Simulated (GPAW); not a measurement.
GPAW 25.7.0, DFT, PBE, plane waves, PAW datasets of gpaw-data 1.0.1: Y2SO2 (from the phase in space group 164, mp-12894) (O2SY2), 5 atoms. Basis and mesh were picked for this test and aren't claimed converged.

```
Quantity                                                                Value
-------------------------------------------  --------------------------------
cell                                         3.79, 3.79, 6.60 Å; 90, 90, 120°
task                                                                      scf
mode.name                                                                  pw
mode.ecut                                                              500 eV
xc                                                                        PBE
k mesh                                                                  6×6×4
kpts.gamma                                                               true
occupations.name                                                  fermi-dirac
occupations.width                                                     0.02 eV
convergence.density (electrons an electron)                             1e-05
maxiter                                                                   150
parallel.kpt                                                                2
parallel.band                                                               1
parallel.domain                                                             1
parallel.sl_auto                                                        false
parallel.augment_grids                                                   true
eigensolver.name                                                dav (default)
eigensolver.niter                                                 2 (default)
mixer.method                                               separate (default)
convergence.eigenstates (eV² an electron)                     4e-08 (default)
convergence.energy (eV an electron)                          0.0005 (default)
k-points after symmetry                                                    76
bands                                                                      28
electrons                                                                  40
plane waves                                                              2110
coarse grid                                                          20*20*35
symmetry operations                                                         2
```

Settings of this run: mixer.beta = 0.1, mixer.nmaxold = 3, mixer.weight = 1, mixer.backend = pulay; 2 ranks.

```
iteration  energy (eV)  log10 change of eigenstates  log10 change of density
---------  -----------  ---------------------------  -----------------------
2           -40.991163                        -0.92                    -0.97
3           -39.197251                        -0.43                    -1.06
4           -39.497970                        -1.53                    -1.35
5           -39.217608                        -1.16                    -1.43
6           -39.213220                        -1.80                    -2.00
7           -39.201211                        -3.05                    -2.13
8           -39.195705                        -2.83                    -2.16
9           -39.199236                        -3.27                    -2.17
10          -39.199706                        -3.39                    -2.42
11          -39.200051                        -4.06                    -2.63
12          -39.199651                        -4.02                    -2.76
13          -39.199702                        -5.10                    -3.24
14          -39.199711                        -6.08                    -3.42
15          -39.199710                        -6.25                    -3.62
16          -39.199704                        -5.80                    -3.76
17          -39.199705                        -6.40                    -4.06
18          -39.199705                        -7.15                    -4.15
19          -39.199705                        -7.57                    -4.38
20          -39.199705                        -7.27                    -4.51
21          -39.199705                        -8.25                    -4.56
22          -39.199705                        -7.88                    -4.63
23          -39.199705                        -8.95                    -4.83
24          -39.199705                        -7.92                    -4.87
25          -39.199705                        -9.60                    -5.26
```

It converged after 25 SCF iterations.

Task: Which change of one setting makes this cycle converge in far fewer steps?

Result: Several could match; the one computed here: mixer.beta = 0.3 (13 SCF iterations), all else kept. The first change moves the result by: energy under 0.001 meV/atom, forces (largest component) 0.35 meV/Å. Counts are of single runs.
